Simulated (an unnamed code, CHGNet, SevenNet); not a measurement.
**How the volume per atom of SnS (Cmcm, No. 63, 4 atoms in the cell; start mp-559676; a measured phase of this formula has another space group) moves with the method**

No measured value is used here.

| level (code) | value (Å³/atom) |
|---|---|
| CHGNet 0.3.0 | 25.69 |
| SevenNet-0 | 24.98 |
| SevenNet-l3i5 | 25.11 |
| LDA (unnamed code) | ___ |
| PBE (unnamed code) | 25.09 |
| PBEsol (unnamed code) | ___ |
| PBE-D3(BJ) (unnamed code) | 23.35 |
| PBE-D4 (unnamed code) | 23.34 |

Complete the blanks.


- LDA (unnamed code), value (Å³/atom): 22.37
- PBEsol (unnamed code), value (Å³/atom): 23.04

CHGNet 0.3.0, SevenNet-0, SevenNet-l3i5, LDA, PBE, PBEsol, PBE-D3(BJ), PBE-D4: the relaxation could not lower the start's symmetry, so the cell can be a saddle point above a distorted one. PBE-D4: a distance lies near a switch of the dispersion term, which can move the cell. The unnamed code's density-functional and Hartree–Fock values are scalar-relativistic unless marked +SOC, with PAW data made under PBE.

Machine-learned potentials (CHGNet 0.3.0, SevenNet-0, SevenNet-l3i5) are trained on DFT data: a solid inside that data is no test of them.

A start named mp-… is a Materials Project structure, which need not be a measured phase.
